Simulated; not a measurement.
# BP (I-4m2): band-edge transport data

Data:

```yaml
crystal:
  lattice:
    - [0.00000, 2.19696, 2.28957]
    - [2.19696, 0.00000, 2.28957]
    - [2.19696, 2.19696, 0.00000]
  atoms:
    - { symbol: B, position: [0.00000, 0.00000, 0.00000] }
    - { symbol: P, position: [0.25000, 0.25000, 0.25000] }
```

These are PBE with spin-orbit coupling, rigid bands (plane waves, PAW) values and carry that method's errors. Condition of this run: biaxial stress in (001) of 12 GPa (compression positive) (the target of the relaxation). How the cell was made: cell and atoms relaxed with PBEsol, then loaded as said.

The band gap comes out as 0.83 eV and the electron conductivity mass (300 K, dilute) is 0.40 (x), 0.40 (y), 0.25 (z) mₑ. The hole conductivity mass (300 K, dilute) is 0.39 (x), 0.39 (y), 0.27 (z) mₑ. The effective density of states N_c (300 K) comes out as 2.9e19 cm⁻³, the effective density of states N_v (300 K) is 1.3e19 cm⁻³ and the density-of-states mass, electrons is 1.09 mₑ. The density-of-states mass, holes is 0.65 mₑ, the Seebeck coefficient, n-type 1e19 cm⁻³, 300 K comes out as -303 μV/K and the best n-type power factor at 300 K for τ = 10 fs (best axis; densities from 1e16 to 1e21 cm⁻³ tried, whether or not they can be reached) is 18.4 μW/(cm·K²) at 1e20 cm⁻³. The Seebeck coefficient, p-type 1e19 cm⁻³, 300 K is 272 μV/K and the best p-type power factor at 300 K for τ = 10 fs (best axis; densities from 1e16 to 1e21 cm⁻³ tried, whether or not they can be reached) is 9.8 μW/(cm·K²) at 3e19 cm⁻³.

Rigid bands; masses and Seebeck coefficients take one relaxation time τ for all states and one kind of carrier; polarons and phonon drag are left out. Geometry: cell and atoms relaxed with PBEsol.
